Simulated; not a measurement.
A computed series for Ir: response to strain

The parent structure is Ir in the fcc (Cu type) structure (space group Fm-3m, No. 225; a = 3.8118 Å; relaxed with 0.1 eV smearing). Axes: x, y, z lie along the cube axes.

Strains are applied to the cell and any free atomic positions relax; under biaxial strain the out-of-plane vector relaxes too.

All numbers come from plane-wave PAW DFT at the LDA level (unnamed code 420 eV), no spin-orbit coupling.

Candidates:
(a) biaxial strain −2.50 %, plane normal [111], relaxed out of plane
(b) biaxial strain +2.08 %, plane normal [111], relaxed out of plane
(c) biaxial strain −0.42 %, plane normal [111], relaxed out of plane
(d) biaxial strain +0.42 %, plane normal [111], relaxed out of plane
(e) biaxial strain +1.67 %, plane normal [111], relaxed out of plane

### Question
Order them by out-of-plane strain, highest first.

### Answer
(a) biaxial strain −2.50 %, plane normal [111], relaxed out of plane (+1.37 %), (c) biaxial strain −0.42 %, plane normal [111], relaxed out of plane (+0.22 %), (d) biaxial strain +0.42 %, plane normal [111], relaxed out of plane (-0.22 %), (e) biaxial strain +1.67 %, plane normal [111], relaxed out of plane (-0.87 %), (b) biaxial strain +2.08 %, plane normal [111], relaxed out of plane (-1.08 %)

Whether these cells are dynamically stable was not tested. All final runs are without spin polarisation.
